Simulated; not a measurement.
Surface energy of the (322) surface of bcc Ta in its 1x1 cell, outermost plane spacing 0.40 Å in the ideal cut, worked from total energies, which count from the potentials' own zero.

The numbers are results of PBE (plane waves to 420 eV, PAW), not measurements.

Set-up: 27 atoms, 10.5 Å thick at the start (thin: gaps and levels are the slab's own); mesh 8x4x1; 0.1 eV smearing; dipole correction on; all atoms relaxed; held to the part of the start's symmetry that mesh and held atoms allow; no spin, no spin-orbit, no U.

```json
[
 {"quantity": "slab, Ta27", "value": "-268155.3382 eV"},
 {"quantity": "bulk cell, Ta, on the slab's in-plane mesh", "value": "-9932.2510 eV"},
 {"quantity": "area of one face", "value": "45.420 Å²"}
]
```

**Question.** What surface energy follows, as the mean over the slab's two faces?

**Answer.** the slab holds N = 27 bulk cells, so E(slab) − N·E(bulk) = 15.439 eV. Divided by 2A = 90.84 Å² this is 170.0 meV/Å², and with 1 eV/Å² = 16.02 J/m², γ = 2.72 J/m².
